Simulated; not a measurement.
The parent structure is ZrS2 in the CdI2 type structure (space group P-3m1, No. 164; a = 3.578 Å, c = 5.540 Å; layered, stacked along the Cartesian z axis).

Levels (PAW): PBEsol-D3(BJ) (420 eV, without spin-orbit coupling); r2SCAN (500 eV, no SOC); HSE06 (420 eV, no spin-orbit coupling).

One geometry, relaxed with PBEsol-D3(BJ), under each level:

```csv
level,band gap,lowest conduction level above the VBM at special points,hole mass
PBEsol-D3(BJ),0.29 eV,L 0.29 eV; M 0.53 eV; A 1.14 eV; Γ 1.22 eV,"0.17 mₑ along c, 2.1 mₑ across (at Γ)"
r2SCAN,…,…,…
HSE06,1.09 eV,L 1.09 eV; M 1.30 eV; A 2.02 eV; Γ 2.11 eV,–
```

Question: Give the withheld r2SCAN results.

Answer: 
- r2SCAN, band gap: 0.66 eV
- r2SCAN, lowest conduction level above the VBM at special points: L 0.66 eV; M 0.87 eV; A 1.49 eV; Γ 1.57 eV
- r2SCAN, hole mass: 0.19 mₑ along c, 2.2 mₑ across (at Γ)

Single points use the geometry relaxed with PBEsol-D3(BJ). The hybrid gap comes from the SCF mesh plus the semilocal run's edge points and a few special points and is an upper bound. Masses are band curvatures over ±0.01 Å⁻¹ around the edge. Stability against distortions was not tested. A zero or small gap of ZrS2 can be the functional's error rather than a property of the material.
